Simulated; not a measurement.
The starting structures come from a database of crystals and need not be the phases stable at ambient conditions.

By LDA and PBEsol, the system below comes out a metal.

Consider the following.

```xyz
4
Lattice="2.5308 0.0000 0.0000 0.0000 8.2618 0.0000 1.2654 0.0000 2.1917" Properties=species:S:1:pos:R:3 pbc="T T T"
Cu     0.0000     0.0000     0.0000
Cu     0.0000     4.1309     0.0000
Cu     1.2654     6.1964     0.7306
Cu     2.5308     2.0655     1.4611
```

Space group of this cell: P6_3/mmc. The cell is taken as given; by PBEsol its mean pressure is -2.0 GPa.

The current runs along the normal of the first two printed vectors, the (100) plane. All runs by the program, plane waves and PAW, without spin-orbit coupling; the base is PBEsol.

```tsv
run	mean pressure (GPa)	G/A, both spins (10¹⁵ S/m²)
base	-2.0	1.07
all lengths scaled by 0.98	9.2	?
all lengths scaled by 1.02	-10.0	1.04
lda in place of pbesol	-8.4	1.07
lengths across the current scaled by 0.98, ions clamped	5.2	?
lengths across the current scaled by 1.02, ions clamped	-7.6	1.06
lengths along the current scaled by 0.97, ions clamped	3.3	?
lengths along the current scaled by 1.03, ions clamped	-6.2	1.04
```

Fill in the missing entries.


- all lengths scaled by 0.98, G/A, both spins (10¹⁵ S/m²): 1.12
- lengths across the current scaled by 0.98, ions clamped, G/A, both spins (10¹⁵ S/m²): 1.10
- lengths along the current scaled by 0.97, ions clamped, G/A, both spins (10¹⁵ S/m²): 1.11
